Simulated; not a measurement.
For B2O3 (P3₁21, No. 152), PBE-D4 (plane waves, PAW) gives:

```
Property                          Value
------------------------------  -------
equilibrium lattice constant a  4.364 Å
lattice parameter c             8.437 Å
```

Task: What does r²SCAN-D4 (plane waves, PAW) give for the same quantities?

Result: 
- lattice constant a: 4.331 Å (drops by 0.8 %)
- lattice parameter c: 8.284 Å (drops by 1.8 %)

Changes are worked out from the printed values.

Unless a cell is named, each level is at its own relaxed cell (PBE-D4 9.28, r²SCAN-D4 8.97 Å³/atom).

The program's density-functional and Hartree–Fock values are scalar-relativistic unless marked +SOC, with PAW data made under PBE.
